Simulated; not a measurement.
Band offsets of KZnF3 less KMgF3 at a (001) junction, both in the cubic perovskite type (KMgF3 and KZnF3 held in this type, which need not be the stable form; untilted and non-polar, as the cell's symmetry holds it, where a distortion can lie lower) on the lattice of KMgF3, plain interfaces, from a 4/4 superlattice relaxed at PBE. Every level ran on that geometry; hybrids on coarser meshes.

Methods: PBE (plane waves to 420 eV, PAW); HSE06 (plane waves to 420 eV, PAW). Geometries and values that name no level are of the first. Scalar-relativistic, without spin–orbit coupling; PBE gaps are too small against experiment. Its k-point mesh 6×6×1, Fermi–Dirac width 0.01 eV. HSE06 ran on meshes of its own (5×5×5, 4×4×1); its edges and gaps are taken over the mesh and over extra points off it, mostly where PBE has its edges.

| level | valence offset (eV) | conduction offset (eV) | alignment |
|---|---|---|---|
| PBE | +1.14 | -2.14 | type I |
| HSE06 edges, PBE line-up | [?] | [?] | [?] |
| HSE06 | [?] | [?] | – |

Task: What belongs in the gaps?

Result: 
- HSE06 edges, PBE line-up, valence offset (eV): +1.08
- HSE06 edges, PBE line-up, conduction offset (eV): -1.96
- HSE06 edges, PBE line-up, alignment: type I
- HSE06, valence offset (eV): +1.04
- HSE06, conduction offset (eV): -2.00

Against the last row, PBE's valence offset differs by +0.10 eV and its conduction offset by -0.14 eV (PBE less that row).
